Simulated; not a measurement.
The structure below was relaxed with PBE/PAW, no spin-orbit coupling.

```xyz
4
Lattice="-1.8293 1.8293 4.2229 1.8293 -1.8293 4.2229 1.8293 1.8293 -4.2229" Properties=species:S:1:pos:R:3 pbc="T T T"
Si     0.0000     0.0000     4.2229
Si     0.0000     1.8293     2.1115
Si     1.8293     0.0000     2.1115
Ti     0.0000     0.0000     0.0000
```

Find the space group and the Wyckoff positions.

Space group I4/mmm (No. 139); a = 3.6585 Å, b = 3.6585 Å, c = 8.4458 Å, α = 90.00°, β = 90.00°, γ = 90.00°

| atom | site | symmetry | x | y | z |
|---|---|---|---|---|---|
| Si | 2b | 4/mmm | 0.0000 | 0.0000 | 0.5000 |
| Si | 4d | -4m2 | 0.0000 | 0.5000 | 0.2500 |
| Ti | 2a | 4/mmm | 0.0000 | 0.0000 | 0.0000 |

Whether these cells are dynamically stable was not tested. All final runs are without spin polarisation. The cell was made from TiAl3 by this change: Al → Si; the result is a hypothetical phase, not in the database extracts checked.
